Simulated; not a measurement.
```yaml
crystal:
  lattice:
    - [3.86801, 0.00024, 0.03924]
    - [-0.00039, 3.86717, 0.09747]
    - [-0.31038, 1.12933, 31.14570]
  atoms:
    - { symbol: Si, position: [0.92149, 0.99050, 0.06276] }
    - { symbol: Si, position: [0.41687, 0.06984, 0.01486] }
    - { symbol: Si, position: [0.43304, 0.45144, 0.15097] }
    - { symbol: Si, position: [0.93263, 0.46949, 0.10660] }
    - { symbol: Si, position: [0.93318, 0.90727, 0.23888] }
    - { symbol: Si, position: [0.43312, 0.92975, 0.19476] }
    - { symbol: Si, position: [0.43305, 0.36373, 0.32683] }
    - { symbol: Si, position: [0.93320, 0.38549, 0.28272] }
    - { symbol: Si, position: [0.93242, 0.81546, 0.41499] }
    - { symbol: Si, position: [0.43291, 0.84190, 0.37063] }
    - { symbol: Si, position: [0.41659, 0.32389, 0.50673] }
    - { symbol: Si, position: [0.92122, 0.29292, 0.45883] }
    - { symbol: Ce, position: [0.31582, 0.12137, 0.67340] }
    - { symbol: Ce, position: [0.80207, 0.66447, 0.58632] }
    - { symbol: Ce, position: [0.31621, 0.03415, 0.84819] }
    - { symbol: Ce, position: [0.81618, 0.57763, 0.76080] }
    - { symbol: Ce, position: [0.80260, 0.49007, 0.93527] }
    - { symbol: O, position: [0.82249, 0.14305, 0.63034] }
    - { symbol: O, position: [0.31400, 0.64550, 0.62595] }
    - { symbol: O, position: [0.26472, 0.66375, 0.53055] }
    - { symbol: O, position: [0.66588, 0.17088, 0.54749] }
    - { symbol: O, position: [0.81646, 0.05592, 0.80434] }
    - { symbol: O, position: [0.31625, 0.55529, 0.80557] }
    - { symbol: O, position: [0.31608, 0.60001, 0.71604] }
    - { symbol: O, position: [0.81625, 0.09935, 0.71725] }
    - { symbol: O, position: [0.66626, 0.95785, 0.97407] }
    - { symbol: O, position: [0.26524, 0.43369, 0.99112] }
    - { symbol: O, position: [0.31459, 0.51074, 0.89566] }
    - { symbol: O, position: [0.82304, 0.01267, 0.89125] }
```

The first 12 atoms are the substrate (Si), the rest the film (CeO2).

These are PBE (plane waves to 420 eV, PAW) values and carry that method's errors. Spin–orbit coupling is left out; PBE gaps are too small against experiment; cerium has no Hubbard term. Its k-point mesh 6×6×1, Fermi–Dirac width 0.05 eV.

**Question.** Describe the bonding at the interfaces, and say whether a spin-polarised run keeps a moment.

**Answer.** A periodic stack without vacuum, ceria (0 0 1) on silicon (0 0 1) (film strained to the substrate, faces as cut): substrate slab Si12, film Ce5O12, surface cells [[1, 0], [1, 1]] and [[1, 0], [1, 1]], film strained by +0.1 and +0.1 %, faces Si/Si and O/O as cut (like faces can put a slab off its formula).
The interface area is 15.0 Å² and the period comes out as 31.11 Å. The gaps between the outermost planes at the two interfaces comes out as 0.74 and 0.74 Å and the Ce–Si contacts across the interfaces within 1.22 times the sum of covalent radii is 6, mean 3.58 Å. The O–Si contacts across the interfaces within 1.22 times the sum of covalent radii comes out as 4, mean 1.67 Å. The spin-polarised check at this geometry is falls back to no moment.
